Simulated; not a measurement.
System: cubic perovskite RbCaF₃ (cubic form, which distorts at low temperature). Method: PBE-D3(BJ) (plane waves, PAW).

Numerical settings: plane-wave cutoff 520 eV, 8×8×8 k mesh, Fermi–Dirac smearing 0.01 eV, scalar-relativistic PAW data made under PBE.

The volume scan:

```csv
V (Å³/atom),E − E_lowest (meV/atom),P (GPa)
16.869,11.35,3.58
17.228,4.85,2.25
17.587,1.17,1.06
17.946,0.00,0.00
18.304,1.09,-0.95
18.663,4.18,-1.80
19.022,9.08,-2.56
```

Problem. Estimate the bulk modulus from the pressures at 17.587 and 18.304 Å³/atom, and compare it with a fit to all energies.

Solution. B = −V dP/dV. Between V = 17.587 and 18.304 Å³/atom, dP/dV = (-0.95 − (1.06))/(18.304 − 17.587) = -2.80 GPa per Å³/atom; at the midpoint 17.945 Å³/atom this gives B ≈ 50.3 GPa. The third-order Birch–Murnaghan fit gives V0 = 17.945 Å³/atom, B0 = 50.2 GPa, B′ = 4.6, which lies within 1 % of that estimate.

Note: the relaxation could not lower the start's symmetry, so the cell can be a saddle point above a distorted one.

Computed values are for the static lattice.

The result took roughly 70 core-seconds.
